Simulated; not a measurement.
Consider the following.

```yaml
crystal:
  lattice:
    - [5.92612, -1.78682, 0.00000]
    - [5.92612, 1.78682, 0.00000]
    - [-1.07788, 0.00000, 6.09548]
  atoms:
    - { symbol: Zr, position: [0.87511, 0.87511, 0.62530] }
    - { symbol: Hf, position: [0.37488, 0.37488, 0.12470] }
    - { symbol: Hf, position: [0.62512, 0.62512, 0.87530] }
    - { symbol: Zr, position: [0.12489, 0.12489, 0.37470] }
    - { symbol: O, position: [0.31279, 0.31279, 0.43628] }
    - { symbol: O, position: [0.81220, 0.81220, 0.93872] }
    - { symbol: O, position: [0.06252, 0.06252, 0.68866] }
    - { symbol: O, position: [0.56249, 0.56249, 0.18634] }
    - { symbol: O, position: [0.18780, 0.18780, 0.06128] }
    - { symbol: O, position: [0.68721, 0.68721, 0.56372] }
    - { symbol: O, position: [0.93748, 0.93748, 0.31134] }
    - { symbol: O, position: [0.43751, 0.43751, 0.81366] }
```

No spin polarisation.

Level of theory: PBEsol (PAW; 420 eV plane waves; without spin-orbit coupling). k-mesh 10×10×6 (Γ-centred); smearing 0.05 eV (Fermi–Dirac).

Predict the band gap and gap character.

The band gap comes out as 3.45 eV and the gap character (in this cell's own zone, which can be folded) comes out as indirect, Y₂ → Γ.

These are small ordered cells, not random alloys; other orderings at the same x differ. Spin-orbit coupling, missing from the scalar runs, can matter with Hf. Whether these cells are dynamically stable was not tested. The cell was made from HfO2 by this change: x(Zr) = 0.5, 12 atoms, C2/m.
